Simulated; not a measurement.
## MoS2, carrier doping

Consider MoS₂ (space group R3m, No. 160; layered, stacked along the Cartesian z axis).

```
MoS2
1.0
    1.58770     0.91666     6.19534
   -1.58770     0.91666     6.19534
    0.00000    -1.83332     6.19534
Mo S
1 2
Cartesian
  0.00000   0.00000   0.00009
  0.00000   0.00000  13.94500
  0.00000   0.00000  10.83567
```

Carriers are added at fixed cell with a uniform background, and the atoms are relaxed at each doping; the Fermi–Dirac width is that of 300 K.

Level of theory: Kohn–Sham DFT with the r2SCAN+rVV10 functional, run with PAW and 500 eV plane waves, scalar-relativistic without spin-orbit coupling, earlier PAW set.

Notes on the quantities. Fermi level from band edge: Fermi level relative to the doped band's edge (positive inside the band; to 0.05 eV).

| case | Fermi level from band edge | gap character | gap between the host's bands |
|---|---|---|---|
| undoped | – | indirect, T → k = (0.143, 0.476, -0.190) in the run's primitive reciprocal basis | 1.02 eV |
| electrons 2.0×10^21 cm⁻³ | +0.15 eV | indirect, T → Γ–S₀ (56 % along) | 1.02 eV |
| electrons 3.0×10^21 cm⁻³ | +0.20 eV | indirect, T → Γ–S₀ (56 % along) | 1.01 eV |
| electrons 5.0×10^21 cm⁻³ | +0.30 eV | indirect, T → Γ–S₀ (56 % along) | 1.00 eV |
| electrons 7.0×10^21 cm⁻³ | +0.40 eV | indirect, T → Γ–S₀ (50 % along) | 0.98 eV |
| holes 2.0×10^21 cm⁻³ | +0.70 eV | indirect, T → k = (0.143, 0.476, -0.190) in the run's primitive reciprocal basis | 0.98 eV |
| holes 3.0×10^21 cm⁻³ | +0.80 eV | indirect, T → k = (0.143, 0.476, -0.190) in the run's primitive reciprocal basis | 0.97 eV |
| holes 5.0×10^21 cm⁻³ | +0.95 eV | indirect, T → k = (0.143, 0.476, -0.190) in the run's primitive reciprocal basis | 0.95 eV |
| holes 7.0×10^21 cm⁻³ | +1.05 eV | indirect, T → k = (0.143, 0.476, -0.190) in the run's primitive reciprocal basis | 0.94 eV |

Charged cell with a jellium background: band edges are those of the host's band count, energies are not comparable with the neutral cell, and many-body gap narrowing is missing. Stability against distortions was not tested.
